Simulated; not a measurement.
Band offset of ZnSe/CdS (001) on Ge by the potential line-up, from a (001) superlattice of 6 double layers of ZnSe and 6 of CdS (both in the zinc blende type), in-plane lattice that of Ge; the first cation plane of CdS is replaced by that of ZnSe, so both interfaces are alike; the cell holds Zn7Se6S6Cd5 (CdS held in this type, which need not be the stable form). Offsets are the edge of CdS less that of ZnSe.

Values marked by level come from PBE (plane waves to 420 eV, PAW); HSE06 (plane waves to 420 eV, PAW). Geometries and values that name no level are of the first. Scalar-relativistic, without spin–orbit coupling; PBE gaps are too small against experiment. Its k-point mesh 6×6×1, Fermi–Dirac width 0.01 eV. HSE06 ran on meshes of its own (5×5×4, 5×5×3); its edges and gaps are taken over the mesh and over extra points off it, mostly where PBE has its edges.

```
quantity (eV)                                         ZnSe    CdS
---------------------------------------------------  -----  -----
valence edge over the bulk's mean potential (HSE06)  0.727  0.470
conduction edge over the same (HSE06)                2.928  2.481
```

In the superlattice the mean electrostatic potential energy in CdS lies -0.121 eV against that in ZnSe (PBE).

Work out the offsets and the type of alignment.

Valence: 0.470 − (0.727) + (-0.121) = -0.378 eV. Conduction: 2.481 − (2.928) + (-0.121) = -0.568 eV. The junction is type II (staggered).
